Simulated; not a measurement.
Start of a relaxation of antipolar orthorhombic HfO2 with Ge, 48 sites, prepared with a machine-learned potential:

```yaml
crystal:
  lattice:
    - [10.21160, 0.00000, 0.00000]
    - [0.00000, 10.09349, 0.00000]
    - [0.00000, 0.00000, 5.26872]
  atoms:
    - { symbol: Ge, position: [0.38611, 0.13207, 0.44526] }
    - { symbol: Hf, position: [0.87704, 0.11475, 0.46580] }
    - { symbol: Hf, position: [0.12500, 0.88629, 0.55316] }
    - { symbol: Hf, position: [0.61982, 0.88683, 0.52343] }
    - { symbol: Hf, position: [0.37545, 0.88552, 0.95016] }
    - { symbol: Hf, position: [0.87168, 0.88309, 0.96662] }
    - { symbol: Hf, position: [0.12821, 0.11689, 0.04968] }
    - { symbol: Hf, position: [0.62750, 0.11723, 0.02011] }
    - { symbol: Hf, position: [0.12646, 0.38203, 0.53764] }
    - { symbol: Hf, position: [0.62734, 0.38561, 0.53199] }
    - { symbol: Hf, position: [0.37145, 0.61677, 0.45884] }
    - { symbol: Hf, position: [0.87300, 0.61717, 0.46511] }
    - { symbol: Hf, position: [0.12308, 0.61282, 0.03836] }
    - { symbol: Hf, position: [0.62212, 0.61800, 0.03219] }
    - { symbol: Hf, position: [0.38098, 0.38258, 0.96404] }
    - { symbol: Hf, position: [0.87707, 0.38408, 0.96506] }
    - { symbol: O, position: [0.49885, 0.47740, 0.25515] }
    - { symbol: O, position: [0.99859, 0.47787, 0.26617] }
    - { symbol: O, position: [0.00140, 0.51958, 0.74127] }
    - { symbol: O, position: [0.50154, 0.52187, 0.73304] }
    - { symbol: O, position: [0.25261, 0.51026, 0.76010] }
    - { symbol: O, position: [0.75083, 0.52105, 0.75715] }
    - { symbol: O, position: [0.24920, 0.47749, 0.24251] }
    - { symbol: O, position: [0.74882, 0.48033, 0.23680] }
    - { symbol: O, position: [0.23537, 0.00871, 0.80029] }
    - { symbol: O, position: [0.74199, 0.02094, 0.73651] }
    - { symbol: O, position: [0.26126, 0.99747, 0.31933] }
    - { symbol: O, position: [0.75290, 0.97990, 0.25774] }
    - { symbol: O, position: [0.00616, 0.97617, 0.24331] }
    - { symbol: O, position: [0.50726, 0.97637, 0.20299] }
    - { symbol: O, position: [0.48509, 0.03130, 0.71706] }
    - { symbol: O, position: [0.99183, 0.02303, 0.76513] }
    - { symbol: O, position: [0.31390, 0.27125, 0.62395] }
    - { symbol: O, position: [0.80822, 0.28664, 0.62894] }
    - { symbol: O, position: [0.19142, 0.71512, 0.37282] }
    - { symbol: O, position: [0.69061, 0.71417, 0.36668] }
    - { symbol: O, position: [0.43983, 0.71031, 0.12916] }
    - { symbol: O, position: [0.94001, 0.71096, 0.12806] }
    - { symbol: O, position: [0.06155, 0.28816, 0.87983] }
    - { symbol: O, position: [0.56227, 0.29025, 0.86656] }
    - { symbol: O, position: [0.05482, 0.21304, 0.38069] }
    - { symbol: O, position: [0.55237, 0.21163, 0.36302] }
    - { symbol: O, position: [0.44228, 0.78773, 0.62815] }
    - { symbol: O, position: [0.94144, 0.78732, 0.63200] }
    - { symbol: O, position: [0.19526, 0.77616, 0.87079] }
    - { symbol: O, position: [0.68839, 0.78925, 0.86488] }
    - { symbol: O, position: [0.31536, 0.21339, 0.13377] }
    - { symbol: O, position: [0.80629, 0.21317, 0.12870] }
```

All values below come from PBE (plane waves to 420 eV, PAW). Spin–orbit coupling is left out. Its k-point mesh 2×2×4, Fermi–Dirac width 0.01 eV.

Held fixed: nothing of the cell; free forces relaxed under 0.03 eV/Å.

### Question
What does it relax into, and how much energy is released?

### Answer
The energy falls by 0.112 eV, and the end has space group P1.

```yaml
crystal:
  lattice:
    - [10.18459, 0.03335, -0.07631]
    - [0.03296, 10.08015, -0.02439]
    - [-0.03937, -0.01273, 5.26494]
  atoms:
    - { symbol: Ge, position: [0.38860, 0.13089, 0.44372] }
    - { symbol: Hf, position: [0.87584, 0.11441, 0.46466] }
    - { symbol: Hf, position: [0.12575, 0.88800, 0.55165] }
    - { symbol: Hf, position: [0.61985, 0.88668, 0.52242] }
    - { symbol: Hf, position: [0.37426, 0.88657, 0.95481] }
    - { symbol: Hf, position: [0.87263, 0.88274, 0.96502] }
    - { symbol: Hf, position: [0.12845, 0.11584, 0.04924] }
    - { symbol: Hf, position: [0.62574, 0.11664, 0.01836] }
    - { symbol: Hf, position: [0.12684, 0.38083, 0.53671] }
    - { symbol: Hf, position: [0.62716, 0.38647, 0.53101] }
    - { symbol: Hf, position: [0.37176, 0.61688, 0.46048] }
    - { symbol: Hf, position: [0.87394, 0.61640, 0.46494] }
    - { symbol: Hf, position: [0.12330, 0.61218, 0.03755] }
    - { symbol: Hf, position: [0.62221, 0.61804, 0.03128] }
    - { symbol: Hf, position: [0.38003, 0.38111, 0.96335] }
    - { symbol: Hf, position: [0.87674, 0.38347, 0.96552] }
    - { symbol: O, position: [0.49846, 0.47703, 0.25600] }
    - { symbol: O, position: [0.99849, 0.47612, 0.26567] }
    - { symbol: O, position: [0.00150, 0.52042, 0.74032] }
    - { symbol: O, position: [0.50114, 0.52293, 0.73336] }
    - { symbol: O, position: [0.25287, 0.51245, 0.76043] }
    - { symbol: O, position: [0.75149, 0.52299, 0.75852] }
    - { symbol: O, position: [0.24880, 0.47585, 0.24142] }
    - { symbol: O, position: [0.74817, 0.47827, 0.23631] }
    - { symbol: O, position: [0.23744, 0.01198, 0.79182] }
    - { symbol: O, position: [0.74210, 0.02197, 0.73370] }
    - { symbol: O, position: [0.26335, 0.99571, 0.31749] }
    - { symbol: O, position: [0.75350, 0.97785, 0.25702] }
    - { symbol: O, position: [0.00738, 0.97334, 0.24139] }
    - { symbol: O, position: [0.50659, 0.97740, 0.20762] }
    - { symbol: O, position: [0.48510, 0.03495, 0.72019] }
    - { symbol: O, position: [0.99226, 0.02433, 0.76654] }
    - { symbol: O, position: [0.31493, 0.27176, 0.62502] }
    - { symbol: O, position: [0.80985, 0.28719, 0.62738] }
    - { symbol: O, position: [0.18872, 0.71409, 0.37430] }
    - { symbol: O, position: [0.68864, 0.71310, 0.36833] }
    - { symbol: O, position: [0.43761, 0.71033, 0.13058] }
    - { symbol: O, position: [0.93730, 0.70880, 0.12681] }
    - { symbol: O, position: [0.06399, 0.28891, 0.88013] }
    - { symbol: O, position: [0.56457, 0.29226, 0.86803] }
    - { symbol: O, position: [0.05549, 0.21118, 0.38051] }
    - { symbol: O, position: [0.55483, 0.21064, 0.36627] }
    - { symbol: O, position: [0.44018, 0.79005, 0.62948] }
    - { symbol: O, position: [0.93872, 0.78869, 0.63060] }
    - { symbol: O, position: [0.19296, 0.77832, 0.87465] }
    - { symbol: O, position: [0.68576, 0.79054, 0.86701] }
    - { symbol: O, position: [0.31763, 0.21154, 0.13614] }
    - { symbol: O, position: [0.80709, 0.21185, 0.12623] }
```
